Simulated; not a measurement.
A self-consistent single point of ZrSe2 (P-3m1, 3 atoms in the cell) with the unnamed code.

Computed with PBE (plane waves, PAW; the unnamed code).

```xyz
3
Lattice="3.8836 0.0000 0.0000 -1.9418 3.3633 0.0000 0.0000 0.0000 6.5215" Properties=species:S:1:pos:R:3 pbc="T T T"
Zr     0.0000     0.0000     0.0000
Se     1.9418     1.1211     4.9295
Se     0.0000     2.2422     1.5920
```

Reference input (self-consistent single point, DFT, HSE06, plane waves, default PAW files made with PBE): basis.ecutwfc = 30.9 Ry; kpoints.mp_grid.grid = 6 6 3; hamiltonian.xc = hse06; hamiltonian.pseudopotentials = {kind: paw} (the program's default PAW files); scf.occupations.method = fermi_dirac; scf.occupations.width = 0.0037 Ry. This run's input differs from it in these lines:

Unnamed-code input:
```diff
@@ -14,3 +14,3 @@
 hamiltonian:
-  xc: hse06
+  xc: pbe
   pseudopotentials: { kind: paw }
```

Output, abridged:

```
SCF iter   1: F=—  HF=-15126.005739 eV  |F-HF|=—  |Δ(HF+E_count)|=         —  Δρ=1.30e-3  dr2=2.27e-3  ethr=1.77e-3  ⟨swp⟩=5.8  Hψ=1792  notcnv=0
all-band conjugate gradients solve this SCF's bands
preconditioner: auto → Resta (q_TF=auto, 2.444 Å⁻¹)
SCF iter   2: F=—  HF=-15126.005470 eV  |F-HF|=—  |Δ(HF+E_count)|=   2.70e-4  Δρ=6.63e-4  dr2=1.89e-4  ethr=5.16e-6  ⟨swp⟩=2.0  Hψ=891  notcnv=0
SCF iter   3: F=—  HF=-15126.005565 eV  |F-HF|=—  |Δ(HF+E_count)|=   9.53e-5  Δρ=3.60e-4  dr2=7.44e-5  ethr=4.29e-7  ⟨swp⟩=2.1  Hψ=811  notcnv=0  defer=1
SCF iter   4: F=—  HF=-15126.005616 eV  |F-HF|=—  |Δ(HF+E_count)|=   5.04e-5  Δρ=6.82e-5  dr2=6.50e-6  ethr=1.69e-7  ⟨swp⟩=2.0  Hψ=574  notcnv=0
SCF iter   5: F=—  HF=-15126.005622 eV  |F-HF|=—  |Δ(HF+E_count)|=   5.89e-6  Δρ=2.38e-5  dr2=7.76e-7  ethr=1.48e-8  ⟨swp⟩=2.0  Hψ=568  notcnv=0
SCF iter   6: F=-15126.005623 eV  HF=-15126.005623 eV  |F-HF|=5.19e-8  |Δ(HF+E_count)|=   9.73e-7  Δρ=6.12e-6  dr2=3.62e-8  ethr=2.27e-10  ⟨swp⟩=3.4  Hψ=1921  notcnv=0
SCF 1 converged in 6 iterations: F = -15126.005623 eV  dr2 = 3.62e-8
Free energy (F): -15126.005623 eV
Internal energy: -15126.005379 eV  (E = F + TS)
E sigma→0 (E₀):  -15126.005501 eV
Entropy (-TS):   -0.000243 eV (-0.081 meV/atom)
Fermi energy:    7.578005 eV
--- Forces (eV/Å), atoms counted from 1 ---
  atom   1  Zr    -0.00000000     0.00000000     0.00000000
  atom   2  Se     0.00000000     0.00000000     0.45214933
  atom   3  Se    -0.00000000    -0.00000000    -0.45214933
--- Stress (GPa, compression-positive) ---
       -3.613928      -0.000000      -0.000000
       -0.000000      -3.613928      -0.000000
       -0.000000      -0.000000      -2.330597
  P = ⅓ Tr σ = -3.1862 GPa (-31.862 kbar)
  The stress holds the Pulay correction. Without it, at fixed plane waves, as pw.x and ABINIT print it: P = -3.1993 GPa
```

The run converged in 6 iterations. 

The starting cell comes from a database of computed structures (which also holds hypothetical and non-ambient phases and stackings), without a prior relaxation at this level. Its lattice was rescaled by a random factor within 2.5 % of one. With a pressure of about -3 GPa the cell is away from its equilibrium volume at this level. The unnamed code's pressure includes its estimate of the finite-basis (Pulay) stress.
